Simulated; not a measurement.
AlN under load (space group P6_3mc), PBEsol with spin-orbit coupling, rigid bands. Condition of this run: biaxial stress xx = yy = 1 GPa (compression positive) (the target of the relaxation). Band gap 4.14 eV, N_c = 4.37e18 cm⁻³ and N_v = 6.11e19 cm⁻³ at 300 K, conductivity masses along y (a = (3.11, 0.00, 0.00) Å; b = (-1.55, 2.69, 0.00) Å; c = (0.00, 0.00, 4.99) Å) of 0.312 mₑ (electrons) and 3.77 mₑ (holes). Take k_BT = 0.02585 eV.

Question: Find the intrinsic carrier density and the intrinsic Fermi level.

Answer: n_i = √(N_c N_v) exp(−E_g/2k_BT) = 1.63e19 × exp(−80.07) = 2.7e-16 cm⁻³. The level lies (k_BT/2) ln(N_v/N_c) = 34 meV from mid-gap (positive towards the conduction band). Each 0.1 eV added to the gap lowers n_i by a factor of 6.9.

Question: A film of it is 2 nm thick, with its normal along the direction named. Estimate the confinement energies in an infinite well.

Answer: ħ²π²/(2m t²) = 0.376 eV·nm²/(m/mₑ × t²) gives 301 meV for electrons and 24.9 meV for holes, so the gap would widen to about 4.47 eV. Finite barriers and nonparabolic bands lower this, and with several valleys or bands the heaviest mass along the normal sets the lowest level, not this average.

Question: What thermal injection velocity √(2k_BT/πm) limits a ballistic channel along the direction named?

Answer: 9.63e6 cm/s for electrons and 2.77e6 cm/s for holes, a ratio of √(m_h/m_e) = 3.48, for dilute carriers.

Rigid bands with the computed gap; masses take one relaxation time for all states.
